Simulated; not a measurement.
Starting geometry of a relaxation of a model of amorphous Si$_{30}$N$_{40}$Ru, as a machine-learned potential (CHGNet) left it. It is a model cell: composition and starting density were chosen by hand, and all elements were melted together.

```yaml
crystal:
  lattice:
    - [9.28576, 0.00000, 0.00000]
    - [0.00000, 9.28576, 0.00000]
    - [0.00000, 0.00000, 9.28576]
  atoms:
    - { symbol: Si, position: [0.40918, 0.49361, 0.55632] }
    - { symbol: Si, position: [0.44531, 0.44373, 0.24098] }
    - { symbol: Si, position: [0.81941, 0.86051, 0.96031] }
    - { symbol: Si, position: [0.39011, 0.13814, 0.11988] }
    - { symbol: Si, position: [0.44178, 0.87161, 0.93884] }
    - { symbol: Si, position: [0.29687, 0.97311, 0.40409] }
    - { symbol: Si, position: [0.86228, 0.83534, 0.43204] }
    - { symbol: Si, position: [0.67659, 0.26036, 0.24710] }
    - { symbol: Si, position: [0.64513, 0.79377, 0.19967] }
    - { symbol: Si, position: [0.54661, 0.10514, 0.81864] }
    - { symbol: Si, position: [0.86520, 0.02012, 0.19393] }
    - { symbol: Si, position: [0.70472, 0.53590, 0.40169] }
    - { symbol: Si, position: [0.33880, 0.16986, 0.57041] }
    - { symbol: Si, position: [0.15816, 0.66946, 0.47361] }
    - { symbol: Si, position: [0.69801, 0.52169, 0.72493] }
    - { symbol: Si, position: [0.69593, 0.86144, 0.69857] }
    - { symbol: Si, position: [0.17535, 0.54400, 0.09196] }
    - { symbol: Si, position: [0.12428, 0.32751, 0.95298] }
    - { symbol: Si, position: [0.10724, 0.84130, 0.97894] }
    - { symbol: Si, position: [0.23711, 0.11397, 0.87049] }
    - { symbol: Si, position: [0.17348, 0.41544, 0.39354] }
    - { symbol: Si, position: [0.94373, 0.75404, 0.71264] }
    - { symbol: Si, position: [0.93076, 0.34150, 0.20366] }
    - { symbol: Si, position: [0.02513, 0.13016, 0.44913] }
    - { symbol: Si, position: [0.76008, 0.26368, 0.57882] }
    - { symbol: Si, position: [0.30901, 0.81781, 0.20180] }
    - { symbol: Si, position: [0.24018, 0.63336, 0.79702] }
    - { symbol: Si, position: [0.62403, 0.02812, 0.42207] }
    - { symbol: Si, position: [0.70183, 0.53764, 0.05651] }
    - { symbol: Si, position: [0.89897, 0.12254, 0.76371] }
    - { symbol: N, position: [0.24957, 0.93639, 0.91062] }
    - { symbol: N, position: [0.95657, 0.98288, 0.35073] }
    - { symbol: N, position: [0.77050, 0.44997, 0.56068] }
    - { symbol: N, position: [0.51625, 0.51750, 0.40041] }
    - { symbol: N, position: [0.31006, 0.34106, 0.50413] }
    - { symbol: N, position: [0.72667, 0.92083, 0.53076] }
    - { symbol: N, position: [0.50291, 0.05947, 0.99493] }
    - { symbol: N, position: [0.37505, 0.16746, 0.75043] }
    - { symbol: N, position: [0.23081, 0.48251, 0.91341] }
    - { symbol: N, position: [0.07235, 0.71888, 0.83565] }
    - { symbol: N, position: [0.51908, 0.48879, 0.69691] }
    - { symbol: N, position: [0.05613, 0.18770, 0.84684] }
    - { symbol: N, position: [0.92466, 0.18007, 0.59169] }
    - { symbol: N, position: [0.86652, 0.92743, 0.78231] }
    - { symbol: N, position: [0.55079, 0.91878, 0.78274] }
    - { symbol: N, position: [0.76786, 0.69300, 0.71977] }
    - { symbol: N, position: [0.99783, 0.75236, 0.53613] }
    - { symbol: N, position: [0.39472, 0.69898, 0.87163] }
    - { symbol: N, position: [0.29736, 0.00821, 0.22257] }
    - { symbol: N, position: [0.74936, 0.70789, 0.34445] }
    - { symbol: N, position: [0.52580, 0.52653, 0.10244] }
    - { symbol: N, position: [0.25479, 0.21804, 0.02284] }
    - { symbol: N, position: [0.47412, 0.79567, 0.12814] }
    - { symbol: N, position: [0.76454, 0.43900, 0.24026] }
    - { symbol: N, position: [0.44991, 0.04155, 0.48182] }
    - { symbol: N, position: [0.18710, 0.07254, 0.51410] }
    - { symbol: N, position: [0.82792, 0.19575, 0.15067] }
    - { symbol: N, position: [0.02163, 0.43018, 0.07207] }
    - { symbol: N, position: [0.68545, 0.96941, 0.24607] }
    - { symbol: N, position: [0.26521, 0.60997, 0.61377] }
    - { symbol: N, position: [0.95793, 0.93345, 0.05288] }
    - { symbol: N, position: [0.04075, 0.29029, 0.34544] }
    - { symbol: N, position: [0.74724, 0.72131, 0.05294] }
    - { symbol: N, position: [0.49544, 0.26407, 0.21210] }
    - { symbol: N, position: [0.71304, 0.46019, 0.89603] }
    - { symbol: N, position: [0.17233, 0.72716, 0.10992] }
    - { symbol: N, position: [0.71073, 0.18313, 0.75066] }
    - { symbol: N, position: [0.27170, 0.78987, 0.38488] }
    - { symbol: N, position: [0.26357, 0.47065, 0.23809] }
    - { symbol: N, position: [0.68207, 0.20400, 0.42374] }
    - { symbol: Ru, position: [0.47124, 0.50089, 0.90239] }
```

The numbers are results of PBE, scalar-relativistic without spin-orbit coupling (plane waves to 420 eV, PAW), not measurements. Sampling: the zone centre alone; Fermi-Dirac width 0.01 eV; collinear spin, started from moments on atoms; no Hubbard U, moments started parallel, and no other order was tried (at the end a net moment of 2.0 μB). The cell is held.

Neighbours within Si-Si 2.60 Å, Si-N 2.14 Å, Si-Ru 2.83 Å, N-N 1.70 Å, N-Ru 2.39 Å, Ru-Ru 3.21 Å count as bonded. Two cations that share two anions don't count as bonded, nor two that share one unless they lie closer than Si-Si 2.38 Å, Si-Ru 2.75 Å, Ru-Ru 3.12 Å.

### Question
What does the relaxation do?

### Answer
The energy falls by 13 meV/atom in 10 steps, and the largest force component goes from 1.91 to 0.024 eV/Å. The run converged. Stress components of up to 8.4 GPa stay. Mean coordination at one set of cut-offs (metal atoms count anions alone where O, N, F or Cl are present): Si 4.00 to 4.00, N 3.08 to 3.08, Ru 5.00 to 5.00.

### Question
How do the atoms move (Å, apart from the cell's own change and a common shift)?

### Answer

```
atom     dx     dy     dz
----  -----  -----  -----
Si3   -0.14   0.19   0.03
N41    0.00  -0.22  -0.01
N51    0.09   0.10   0.13
Ru71   0.08   0.08   0.04
N65   -0.10   0.03   0.02
N35   -0.08   0.04   0.00
N53   -0.03   0.09  -0.01
Si29   0.05   0.06   0.03
N69    0.05  -0.04  -0.05
N37   -0.06   0.03  -0.02
Si21  -0.01   0.03  -0.06
Si15  -0.04  -0.03  -0.04
N63    0.02   0.06  -0.02
Si8    0.02  -0.04  -0.04
N33    0.06   0.02   0.00
N70    0.05   0.00  -0.03
N55    0.01   0.04  -0.04
N34    0.02  -0.03   0.05
Si9   -0.03  -0.03  -0.03
N36   -0.04  -0.02  -0.03
Si2    0.05   0.01   0.02
N48   -0.01   0.00   0.05
Si17   0.04  -0.01  -0.02
N31    0.01  -0.02   0.04
Si13  -0.01   0.04  -0.02
N54    0.03  -0.04   0.00
Si11   0.03  -0.02  -0.02
N60    0.02   0.02   0.04
N46   -0.04   0.00   0.02
Si14  -0.01  -0.02   0.04
N57    0.03  -0.02  -0.02
Si19   0.00  -0.04   0.01
Si25   0.02   0.01  -0.03
N59    0.03  -0.03   0.00
Si16  -0.03   0.00  -0.03
N38    0.00  -0.03  -0.02
N67    0.00   0.01  -0.04
Si26  -0.03   0.00   0.02
N68   -0.03  -0.01   0.00
N47   -0.03  -0.01   0.00
N66   -0.01  -0.03   0.02
N56    0.00   0.00   0.04
Si20   0.02  -0.03   0.00
N61    0.03  -0.02  -0.01
Si7   -0.02   0.01  -0.03
Si6   -0.01  -0.01   0.03
Si28   0.01   0.01  -0.03
Si10  -0.01   0.03   0.00
N64    0.02  -0.01  -0.02
Si1    0.00  -0.02   0.03
Si30  -0.01  -0.01  -0.03
N45    0.00   0.01   0.03
Si23   0.02  -0.02   0.00
N49    0.00  -0.01   0.03
Si4   -0.02   0.01   0.02
N44   -0.01   0.00  -0.02
Si24   0.02  -0.01  -0.01
N62    0.02  -0.01  -0.01
N40    0.00   0.00  -0.03
Si27   0.02  -0.01   0.02
Si12   0.01  -0.02  -0.01
N52   -0.02  -0.01   0.01
Si22  -0.02   0.01   0.00
N58    0.01   0.02   0.01
N39    0.02   0.00   0.01
N43    0.01  -0.01  -0.01
N50    0.00  -0.02  -0.01
Si18   0.00  -0.01   0.01
N42    0.00  -0.02   0.01
Si5   -0.01   0.01   0.01
N32    0.00   0.01   0.00
```
